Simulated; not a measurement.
Time series of an NVE run of KZnF3 (cubic perovskite), cell K8Zn8F24, started from the crystal [in the run: it stayed crystalline; density 3.32 g/cm³, volume +22 % from the start crystal's]. The numbers are results of PBE (plane waves, PAW), not measurements. Free energies are counted from the first row's. On the run's last frame a denser k-mesh moved the forces by 0.008 eV/Å rms, the static pressure by 0.02 GPa and the free energy by -1 meV/atom, which is about how far such values are converged.

| t (fs) | F − F0 (eV) | E_kin (eV) | P (GPa) | gap at the supercell's Γ (eV) |
|---|---|---|---|---|
| 0.0 | 0.000 | 4.252 | 1.58 | 2.70 |
| 144.0 | -1.491 | 5.741 | -2.60 | 3.08 |
| 288.0 | -0.245 | 4.496 | -1.28 | 3.09 |
| 432.0 | -0.066 | 4.317 | -0.14 | 3.16 |
| 576.0 | -0.782 | 5.032 | -1.77 | 2.95 |
| 720.0 | -0.719 | 4.969 | -1.25 | 3.15 |
| 864.0 | -0.123 | 4.374 | -0.61 | 2.65 |
| 1008.0 | -1.172 | 5.421 | -1.68 | 2.75 |
| 1152.0 | -0.542 | 4.793 | -0.81 | 2.78 |
| 1296.0 | -0.378 | 4.630 | -0.58 | 2.78 |
| 1440.0 | -1.254 | 5.505 | -2.38 | 2.84 |
| 1584.0 | -0.795 | 5.046 | -1.52 | 3.21 |
| 1728.0 | -1.068 | 5.318 | -2.57 | 3.10 |
| 1872.0 | -1.133 | 5.384 | -0.65 | 2.80 |
| 2016.0 | -0.134 | 4.385 | -1.53 | 3.23 |
| 2160.0 | -0.462 | 4.714 | -2.06 | 2.80 |
| 2304.0 | -0.450 | 4.701 | -1.25 | 3.00 |
| 2448.0 | -0.489 | 4.740 | -0.09 | 2.48 |
| 2592.0 | 0.126 | 4.125 | -0.64 | 3.37 |
| 2736.0 | -0.698 | 4.947 | -0.53 | 3.15 |
| 2880.0 | -0.777 | 5.027 | -0.01 | 3.15 |
| 3024.0 | -0.012 | 4.264 | -0.34 | 3.12 |
| 3168.0 | -0.934 | 5.184 | -1.38 | 3.08 |
| 3312.0 | -0.483 | 4.734 | -0.82 | 2.69 |
| 3456.0 | -1.302 | 5.553 | -1.36 | 2.90 |
| 3600.0 | -0.731 | 4.983 | -0.46 | 2.99 |
| 3744.0 | -1.310 | 5.560 | 0.64 | 3.47 |
| 3888.0 | -1.234 | 5.483 | -1.89 | 3.09 |
| 4032.0 | -1.776 | 6.024 | -1.00 | 3.25 |
| 4176.0 | -0.112 | 4.363 | 1.54 | 3.30 |
| 4320.0 | -1.374 | 5.624 | -2.26 | 3.18 |
| 4464.0 | -0.618 | 4.870 | -1.10 | 2.90 |
| 4608.0 | -0.456 | 4.707 | 0.07 | 2.88 |
| 4752.0 | -0.590 | 4.841 | -1.29 | 2.97 |

### Question
Estimate the mean temperature and pressure of the run and judge its energy conservation.

### Answer
With 3N − 3 = 117 degrees of freedom, T = 2⟨E_kin⟩/((3N − 3)k_B) = 997 ± 2 K over all steps; mean pressure -0.82 ± 0.12 GPa; F + E_kin drifts by 0.00 meV/atom per ps, negligible against the kinetic energy. The negative pressure means that the fixed cell is stretched beyond its zero-pressure volume, so its +22 % is not the thermal expansion alone. The gap at the supercell's Γ point averages 2.98 eV.
